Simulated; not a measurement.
zinc blende HgS, (110) cell, strained to CdS (HgS held in this type, which need not be the stable form; held in plane at the lattice of CdS): strain -1.10 and -1.11 % in plane, +1.07 % along the normal after relaxing.

```yaml
crystal:
  lattice:
    - [4.19022, 0.00000, 0.00000]
    - [0.00000, 5.92528, 0.00000]
    - [0.00000, 0.00000, 4.28211]
  atoms:
    - { symbol: Hg, position: [0.00000, 0.99718, 0.00000] }
    - { symbol: S, position: [0.50000, 0.25282, 0.00000] }
    - { symbol: Hg, position: [0.50000, 0.49718, 0.50000] }
    - { symbol: S, position: [0.00000, 0.75282, 0.50000] }
```

Levels used, each named beside its values: PBE (plane waves to 420 eV, PAW); PBE with spin-orbit coupling (plane waves to 420 eV, PAW); HSE06 (plane waves to 420 eV, PAW); HSE06 with spin-orbit coupling (plane waves to 420 eV, PAW). Geometries and values that name no level are of the first. Values not marked SOC have no spin–orbit coupling. Its k-point mesh 7×5×7, Fermi–Dirac width 0.01 eV. HSE06 ran on meshes of its own (5×4×5, 4×3×4); its edges and gaps are taken over the mesh and over extra points off it, mostly where PBE has its edges.

All levels ran on one geometry.

| level | mesh | gap (eV) | valence edge over the mean potential (eV) | conduction edge (eV) |
|---|---|---|---|---|
| PBE | 7×5×7 | under 0.05 | – | – |
| HSE06 | 5×4×5 | ___ | ___ | ___ |
| PBE+SOC | 7×5×7 | under 0.05 | – | – |
| HSE06+SOC | 4×3×4 | ___ | ___ | ___ |

Task: Complete the blanks.

Result: 
- HSE06, gap (eV): 0.31
- HSE06, valence edge over the mean potential (eV): 1.55
- HSE06, conduction edge (eV): 1.86
- HSE06+SOC, gap (eV): 0.29
- HSE06+SOC, valence edge over the mean potential (eV): 1.58
- HSE06+SOC, conduction edge (eV): 1.87
